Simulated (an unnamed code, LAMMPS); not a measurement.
## Si well of 9 atomic layers along [001] in random Si0.7Ge0.3, interfaces graded over 4 layers

Cell 16.67 × 16.67 × 49.67 Å, Si503Ge145, 648 atoms. Prepared with LAMMPS with Tersoff's 1989 multicomponent potential (SiCGe.tersoff): minimisation of the atoms alone. The cell is the same in both steps and was not relaxed; it is stretched for the classical potential (pressure -3.0 GPa) and less so for PBE (-0.8 GPa).

That structure was relaxed on with PBE, support functions at accuracy medium on the grid of 370 eV run with the unnamed code. Basis: localised support functions (accuracy medium) on a full density matrix. k-points: zone centre alone; occupations: Fermi-Dirac, 0.010 eV; spin polarisation not allowed. Spin-orbit coupling is left out.

### Question
What does DFT change in the classical atomic positions, with the cell held fixed?

### Answer
The energy falls by 0.3 meV an atom over 3 steps; atoms move by 0.011 Å root mean square, 0.03 Å at most.
```
quantity                   classical minimum  after DFT steps
-------------------------  -----------------  ---------------
4-fold atoms (%)                       100.0            100.0
spread of bond angles (°)                0.9              1.1
```
